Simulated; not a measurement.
# (Al,Ga)N: AlGaN$_{2}$

A 64-atom cell of (Al,Ga)N started in the zinc blende structure, site fractions Al 0.500, Ga 0.500, short-range order 0.00 in the first shell of the mixed sites (0 is random, a negative value favours unlike neighbours), space group P1 at the end.

The mixing enthalpy is taken against the end members in the zinc blende type (which need not be the stable form of AlN and GaN), relaxed in the same cell and mesh.

Computed with PBE (plane waves to 420 eV, PAW). Scalar-relativistic, without spin–orbit coupling; PBE gaps are too small against experiment. Its k-point mesh 2×2×2 shifted by 0.5, 0.5, 0.5, Fermi–Dirac width 0.01 eV.

- volume per atom: 11.20 Å³
- Al–N bonds: 1.910 Å on average, from 1.897 to 1.928 (64)
- Ga–N bonds: 1.967 Å on average, from 1.950 to 1.980 (64)
- mixing enthalpy per site of the mixed sublattice: 5 meV
- departure of the mean lattice parameter from Vegard's line: under 0.15 %, inside the noise of the relaxations
- PBE gap over the mesh and listed points off it: 2.62 eV

```yaml
crystal:
  lattice:
    - [8.95109, 0.00009, -0.00009]
    - [0.00009, 8.94879, 0.00004]
    - [-0.00009, 0.00004, 8.94982]
  atoms:
    - { symbol: Al, position: [0.49970, 0.99882, 0.99887] }
    - { symbol: Ga, position: [0.74980, 0.24743, 0.99912] }
    - { symbol: Al, position: [0.74828, 0.99793, 0.24985] }
    - { symbol: Al, position: [0.00023, 0.99873, 0.99894] }
    - { symbol: Al, position: [0.25030, 0.25063, 0.99887] }
    - { symbol: Ga, position: [0.49690, 0.50125, 0.99886] }
    - { symbol: Ga, position: [0.74993, 0.75250, 0.99873] }
    - { symbol: Ga, position: [0.25171, 0.99901, 0.24707] }
    - { symbol: Ga, position: [0.49898, 0.24828, 0.24868] }
    - { symbol: Ga, position: [0.75075, 0.50192, 0.25031] }
    - { symbol: Al, position: [0.50215, 0.99804, 0.50101] }
    - { symbol: Ga, position: [0.74910, 0.24821, 0.50140] }
    - { symbol: Al, position: [0.74824, 0.99806, 0.75015] }
    - { symbol: Al, position: [0.00317, 0.50120, 0.99900] }
    - { symbol: Al, position: [0.25015, 0.74943, 0.99892] }
    - { symbol: Ga, position: [0.00108, 0.25059, 0.24828] }
    - { symbol: Al, position: [0.24953, 0.50117, 0.24835] }
    - { symbol: Al, position: [0.49983, 0.75194, 0.24972] }
    - { symbol: Ga, position: [0.99769, 0.99808, 0.50121] }
    - { symbol: Ga, position: [0.25095, 0.25162, 0.50085] }
    - { symbol: Ga, position: [0.49895, 0.50210, 0.50121] }
    - { symbol: Al, position: [0.74908, 0.75168, 0.50095] }
    - { symbol: Ga, position: [0.25183, 0.99860, 0.75287] }
    - { symbol: Al, position: [0.49910, 0.24832, 0.75085] }
    - { symbol: Ga, position: [0.75067, 0.50205, 0.74974] }
    - { symbol: Ga, position: [0.00003, 0.74908, 0.24871] }
    - { symbol: Al, position: [0.00099, 0.50195, 0.50095] }
    - { symbol: Ga, position: [0.25098, 0.74843, 0.50120] }
    - { symbol: Ga, position: [0.00077, 0.25064, 0.75230] }
    - { symbol: Al, position: [0.24933, 0.50133, 0.75164] }
    - { symbol: Al, position: [0.49974, 0.75142, 0.75050] }
    - { symbol: Al, position: [0.00013, 0.74964, 0.75088] }
    - { symbol: N, position: [0.62437, 0.11710, 0.12471] }
    - { symbol: N, position: [0.87788, 0.37928, 0.11992] }
    - { symbol: N, position: [0.87146, 0.12154, 0.37093] }
    - { symbol: N, position: [0.12575, 0.12464, 0.11685] }
    - { symbol: N, position: [0.36791, 0.37442, 0.12527] }
    - { symbol: N, position: [0.62180, 0.62900, 0.12704] }
    - { symbol: N, position: [0.87525, 0.88153, 0.12528] }
    - { symbol: N, position: [0.37824, 0.12064, 0.37908] }
    - { symbol: N, position: [0.62427, 0.37483, 0.37502] }
    - { symbol: N, position: [0.87502, 0.62653, 0.38252] }
    - { symbol: N, position: [0.62145, 0.12112, 0.62926] }
    - { symbol: N, position: [0.87853, 0.37761, 0.62186] }
    - { symbol: N, position: [0.87499, 0.11707, 0.87366] }
    - { symbol: N, position: [0.12878, 0.62257, 0.12123] }
    - { symbol: N, position: [0.37859, 0.87082, 0.11975] }
    - { symbol: N, position: [0.12540, 0.38256, 0.37501] }
    - { symbol: N, position: [0.37490, 0.62536, 0.36744] }
    - { symbol: N, position: [0.62513, 0.87445, 0.37503] }
    - { symbol: N, position: [0.12531, 0.12402, 0.62578] }
    - { symbol: N, position: [0.37513, 0.37612, 0.63317] }
    - { symbol: N, position: [0.62445, 0.63285, 0.62571] }
    - { symbol: N, position: [0.87106, 0.87082, 0.62979] }
    - { symbol: N, position: [0.37836, 0.12833, 0.87978] }
    - { symbol: N, position: [0.62195, 0.37240, 0.87167] }
    - { symbol: N, position: [0.88156, 0.62536, 0.87635] }
    - { symbol: N, position: [0.12566, 0.87470, 0.37494] }
    - { symbol: N, position: [0.12217, 0.62218, 0.62925] }
    - { symbol: N, position: [0.38130, 0.87465, 0.62507] }
    - { symbol: N, position: [0.12914, 0.37840, 0.87850] }
    - { symbol: N, position: [0.37146, 0.62999, 0.87015] }
    - { symbol: N, position: [0.62077, 0.87812, 0.87148] }
    - { symbol: N, position: [0.12192, 0.87094, 0.87850] }
```
